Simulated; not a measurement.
The starting structures come from a database of crystals and need not be the phases stable at ambient conditions.

 Where the default PAW files enter, the runs use the earlier of the program's two default sets.

Input:

```
Ag2S
1.0
    4.22178     0.00000     0.00000
    1.57213     3.93090     0.00000
    0.00000     0.00000     7.40480
Ag S
4 2
Direct
  0.88611   0.89597   0.25000
  0.11389   0.10403   0.75000
  0.50000   0.50000   0.00000
  0.50000   0.50000   0.50000
  0.27249   0.28478   0.25000
  0.72751   0.71522   0.75000
```

Space group of this cell: P2_1/m. The cell is taken as given; by PBEsol its mean pressure is -3.1 GPa.

Calculation: PBEsol (plane waves, PAW).

The current runs along the normal of the first two printed vectors; no spin-orbit coupling. Scaled by the factor s: all lengths (ions clamped). Meshes 8×8×4 and 8×8 across the current in all rows.

```
s     mean pressure (GPa)  slowest mid-gap decay constant κ (1/Å)
----  -------------------  --------------------------------------
0.98                  1.4                                   0.187
1.00                 -3.1                                   0.197
1.02                 -6.2                                       ?
```

**Question.** Take the slope of the slowest mid-gap decay constant κ against ln s from the two given rows, extrapolate to s = 1.02, and say what the run there gives.

**Answer.** Slope = (0.187 − 0.197) / ln 0.98 = 0.495 1/Å. The line gives 0.197 + (0.495) × ln 1.02 = 0.207 1/Å. The run gives 0.207 1/Å, as the line does.
